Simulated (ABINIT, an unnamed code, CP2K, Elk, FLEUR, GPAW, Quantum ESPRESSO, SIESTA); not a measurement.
# Code comparison for Na2S (Fm-3m, 3 atoms in the cell)

Self-consistent single point, at a second geometry (lattice scaled by 0.98). First geometry:

```yaml
crystal:
  lattice:
    - [0.00000, 3.24916, 3.24916]
    - [3.24916, 0.00000, 3.24916]
    - [3.24916, 3.24916, 0.00000]
  atoms:
    - { symbol: Na, position: [0.25000, 0.25000, 0.25000] }
    - { symbol: Na, position: [0.75000, 0.75000, 0.75000] }
    - { symbol: S, position: [0.00000, 0.00000, 0.00000] }
```

Shared settings, as the unnamed code writes them: kpoints.mp_grid.grid = 5 5 5; scf.occupations.method = fixed. Potentials and cutoffs stand in the table.

```json
[
 {"code": "Quantum ESPRESSO", "model": "PBE, SSSP 1.1.2 efficiency (PBE) pseudopotentials", "ΔF from the first geometry (meV/atom)": "18.1", "pressure (GPa)": "3.29", "gap on the mesh (eV)": "2.761", "cutoff": "40 Ry"},
 {"code": "unnamed code", "model": "PBE, default PAW files", "ΔF from the first geometry (meV/atom)": "16.9", "pressure (GPa)": "3.17", "gap on the mesh (eV)": "2.763", "cutoff": "default"},
 {"code": "SIESTA", "model": "GGA PBE, numerical atomic orbitals DZP, PseudoDojo PBE standard norm-conserving potentials (rewritten from UPF to PSML)", "ΔF from the first geometry (meV/atom)": "11.5", "pressure (GPa)": "2.61", "gap on the mesh (eV)": "2.821", "cutoff": "grid 400 Ry"},
 {"code": "ABINIT", "model": "PBE, norm-conserving pseudopotentials (PseudoDojo nc-sr-05 PBE standard)", "ΔF from the first geometry (meV/atom)": "17.3", "pressure (GPa)": "3.22", "gap on the mesh (eV)": "2.759", "cutoff": "44 Ha"},
 {"code": "FLEUR", "model": "PBE, all-electron FLAPW (FLEUR), scalar-relativistic valence", "ΔF from the first geometry (meV/atom)": "17.5", "pressure (GPa)": "–", "gap on the mesh (eV)": "2.792", "cutoff": "Kmax 4.1 1/bohr"},
 {"code": "CP2K", "model": "PBE, GPW, DZVP-MOLOPT-SR-GTH basis, GTH-PBE potentials (GTH_POTENTIALS)", "ΔF from the first geometry (meV/atom)": "18.1", "pressure (GPa)": "3.42", "gap on the mesh (eV)": "2.720", "cutoff": "grid 950 Ry"},
 {"code": "GPAW", "model": "PBE, GPAW PAW datasets PBE (gpaw-data 1.0.1)", "ΔF from the first geometry (meV/atom)": "16.9", "pressure (GPa)": "3.17", "gap on the mesh (eV)": "2.773", "cutoff": "850 eV"},
 {"code": "Elk", "model": "PBE, all-electron FP-LAPW, Elk's shipped species files, APW+lo basis with extra local orbitals", "ΔF from the first geometry (meV/atom)": "19.9", "pressure (GPa)": "–", "gap on the mesh (eV)": "2.739", "cutoff": "rgkmax 8"}
]
```

A dash marks a value that a program does not give, or that is left out as unsure.

Gaps are read on the mesh.

The spread over the programs that give each value: ΔF from the first geometry within 8.4 meV/atom; pressure within 0.81 GPa; gap on the mesh within 0.101 eV.

SIESTA and CP2K use small atom-centred bases, whose incompleteness enters pressures, forces and empty levels differently from a plane-wave cutoff. FLEUR and Elk treat all electrons, but the usual bases taken here (sphere radii, linearisation, local orbitals, empty states) were not tested for convergence, so the values are no reference for the others. The unnamed code's pressure is given at a fixed set of plane waves, as the other plane-wave codes print theirs.

The starting cell comes from a database of computed structures (which also holds hypothetical and non-ambient phases and stackings), without a prior relaxation at this level. For this run, on top of that: lattice scaled by 0.98.

Keys are those of the unnamed code.
